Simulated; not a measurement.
## Computed paths: interstitial H in chalcopyrite CuInS2, charge state +1

Defect: interstitial H in chalcopyrite CuInS2, charge state +1. These are PBE, PAW (plane waves to 420 eV) values and carry that method's errors.

64-site cell at the relaxed PBE lattice, one k-point at (0.250, 0.250, 0.250), smearing 0.05 eV, spin-restricted, no finite-size correction. No zero-point or tunnelling terms. PBE gaps are too small, and in this host the defect's levels may merge with the bands. The charge state is imposed; whether it is stable for some Fermi level was not computed. Sites that were not tried may lie lower.

Barriers: single points on a 2×2×2 k-point mesh shifted by half a step at the bands' geometries (they differ from the bands' own by up to 0.06 eV, and are uncertain by about as much).

```tsv
Route	Start site over the lowest site run (eV)	Hop (Å)	Forward barrier (eV)	Backward barrier (eV)	Neighbours at the start	Neighbours at the saddle	Saddle order	Forward, on the band's own sampling (eV)
several atoms move together, H the farthest	0.00	1.83	0.52	0.52	Cu at 1.98; S at 1.40 Å	S at 1.36 Å	not checked, on a symmetry element	0.52
several atoms move together, H the farthest	0.00	1.74	0.62	0.11	Cu at 1.98; S at 1.40 Å	S at 1.36 Å	not checked	0.61
several atoms move together, H the farthest	0.00	1.82	0.63	0.12	Cu at 1.98; S at 1.40 Å	S at 1.37 Å	not checked	0.68
```

Paths come from climbing-image nudged elastic band runs. Of the routes that converged and passed our checks, the lowest saddle point lies 0.52 eV above the lowest of the sites run (several atoms move together, H the farthest); other sites, such as split forms, and other routes may lie lower. A band can be held on a symmetry element, so unchecked saddle points there may be too high.

The whole set of runs took roughly 11 core-hours.
